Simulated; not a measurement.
Consider SnF₄ (space group I4/mmm, No. 139; a = 4.105 Å, c = 8.177 Å; layered, stacked along the Cartesian z axis). Axes: x, y, z lie along a, b, c of the conventional cell.

Modification: strain tensor (xx, yy, zz, yz, xz, xy) = (+0.04, −0.71, +0.89, −0.47, −1.32, +0.59) %, atoms relaxed at fixed cell.

Levels (PAW): PBEsol (420 eV, no spin-orbit coupling); r2SCAN (500 eV, scalar-relativistic without spin-orbit coupling); HSE06 (420 eV, without spin-orbit coupling).

One geometry, relaxed with PBEsol, under each level:

```json
[
 {"level": "PBEsol", "band gap": "3.28 eV", "lowest conduction level above the VBM at special points": "Γ 3.28 eV; Z 4.34 eV; X 5.76 eV; Y 5.81 eV", "pressure": "0.59 GPa"},
 {"level": "r2SCAN", "band gap": "4.12 eV", "lowest conduction level above the VBM at special points": "Γ 4.12 eV; Z 5.23 eV; X 6.68 eV; Y 6.73 eV", "pressure": "-1.35 GPa"},
 {"level": "HSE06", "band gap": "5.56 eV", "lowest conduction level above the VBM at special points": "Γ 5.56 eV; Z 6.71 eV; X 8.26 eV", "pressure": "–"}
]
```

Single points use the geometry relaxed with PBEsol. Their cutoffs differ, which shifts pressures a little. The hybrid gap comes from the SCF mesh plus the semilocal run's edge points and a few special points and is an upper bound. Stability against distortions was not tested. No dispersion term is included in the PBEsol runs. Labels are those of the standard path for the strained cell's space group, P-1, not for I4/mmm: in the primitive cell's reciprocal basis, X is (0.5, 0, −0.5) and Z is (0.5, 0.5, −0.5).
